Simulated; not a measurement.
```yaml
crystal:
  lattice:
    - [0.00000, 2.15536, 2.15536]
    - [2.15536, 0.00000, 2.15536]
    - [2.15536, 2.15536, 0.00000]
  atoms:
    - { symbol: Be, position: [0.75000, 0.75000, 0.75000] }
    - { symbol: Be, position: [0.25000, 0.25000, 0.25000] }
    - { symbol: C, position: [0.00000, 0.00000, 0.00000] }
```

Levels: band masses from PBEsol, rigid bands; dielectric response from LDA.

Q: Estimate the Fröhlich constants and the polar-limited mobilities at 300 K.

A: electrons: mass 0.30 mₑ, α = 0.44, about 4300 cm²/(V·s) by the iterated Boltzmann equation for weak coupling; holes: mass 0.43 mₑ, α = 0.52, about 2500 cm²/(V·s) by the iterated Boltzmann equation for weak coupling (ε∞ 6.8, static ε 14.0, LO 119 meV).

Model: isotropic Fröhlich coupling of one parabolic band to one effective longitudinal optical (LO) phonon, from the dielectric constants and phonon modes at the zone centre, chosen so that α equals the sum over the polar modes. Acoustic, nonpolar, intervalley and impurity scattering are left out, and they lower the mobility further; with several valleys or bands the averaged mass is a rough stand-in. Semilocal functionals tend to overestimate ε∞, which makes α low and the mobility high.

Formula and space group known from diffraction (Crystallography Open Database), not checked to be the room-temperature form: Be2C (Fm-3m).
